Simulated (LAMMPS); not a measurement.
Simulation of a free film of Si (diamond structure), 12 Å thick, normal along the third conventional axis, 648 atoms, heated at 2.5e+12 K/s.

Model: classical MD, pair style meam, file library.meam (library.meam-Si), run in LAMMPS.

```yaml
melting_temperature_on_heating: about 1950 K (steps of 51 K)
largest_step_of_potential_energy_beyond_the_harmonic_rise: 0.17 eV/atom
first temperature step at which 5 % of the atoms have moved over 2 Å: 1873 K
cost: around 16 core-minutes (rough)
```

Potential: file library.meam of the LAMMPS distribution; its header cites Baskes, Phys Rev B, 46, 2727-2742 (1992).

Caution: the potential MEAM library.meam-Si is a first-neighbour MEAM set with a 4 Å cutoff, used here without a parameter file and away from the static properties it was fitted to.

```tsv
T (K)	potential energy (eV/atom)
506.1	-4.2106
556.7	-4.2066
607.3	-4.2012
657.9	-4.1947
708.5	-4.1878
759.1	-4.1814
809.8	-4.1728
860.4	-4.1668
911.0	-4.1592
961.6	-4.1519
1012	-4.1436
1063	-4.1371
1113	-4.1303
1164	-4.1208
1215	-4.1136
1265	-4.1040
1316	-4.0961
1366	-4.0852
1417	-4.0795
1468	-4.0672
1518	-4.0636
1569	-4.0491
1620	-4.0395
1670	-4.0328
1721	-4.0183
1771	-4.0067
1822	-3.9886
1873	-3.9803
1923	-3.9385
1974	-3.7579
2024	-3.6849
2075	-3.6653
```
